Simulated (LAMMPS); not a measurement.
Consider BN (zinc blende), 1000 atoms, at 3360 K and 0 GPa, heated as the crystal in molecular dynamics.

All values are model results, not measurements: classical MD, pair style tersoff, file BNC.tersoff (LAMMPS).

```yaml
state_found: crystal; no diffusion seen in 30 ps
density: 3.6780 ± 0.0007 g/cm³
volume_per_atom: 5.602 ± 0.001 Å³
enthalpy_per_atom: -6.845 ± 0.001 eV
first peak of g(r), B-N: 1.51 Å, height 5.7
coordination number of B by N: 3.96 (counted to 2.06 Å)
coordination number of N by B: 3.96 (counted to 2.06 Å)
most common N-B-N angle: in the 3° bin centred on 109.5° (mean of all 109°)
cost: around 8 core-minutes (rough)
```

Potential: file BNC.tersoff of the LAMMPS distribution; its header cites Kinaci, Haskins, Sevik and Cagin,  Phys Rev B, 86, 115410 (2012).

Caution: the potential BNC.tersoff is fitted to single layers, not to bulk phases. Caution: with BNC.tersoff the 0 K volume of this crystal, 5.33 Å³ per atom, is well below the measured one. Caution: in nature this polymorph isn't the stable one over the whole range of temperature at this pressure, and short runs keep a crystal in its starting form. Caution: a run this short can hold a crystal over, or a liquid under, the potential's melting point.

States go by the mean squared displacement: a species diffuses where it passes 1.5 Å², still rises and gives D over 1e-6 cm²/s; a crystal has left its structure where atoms lie 0.35 Å off their sites on average or a cubic box changes its shape by 3 %.

Errors shown are sampling errors alone.

```csv
angle (°),"probability per degree, N-B-N"
70.50,0.0000
73.50,0.0001
76.50,0.0002
79.50,0.0005
82.50,0.0013
85.50,0.0025
88.50,0.0046
91.50,0.0079
94.50,0.0138
97.50,0.0204
100.5,0.0272
103.5,0.0339
106.5,0.0395
109.5,0.0410
112.5,0.0378
115.5,0.0326
118.5,0.0255
121.5,0.0182
124.5,0.0117
127.5,0.0070
130.5,0.0040
133.5,0.0018
136.5,0.0009
139.5,0.0004
142.5,0.0002
145.5,0.0001
148.5,0.0001
151.5,0.0000
```
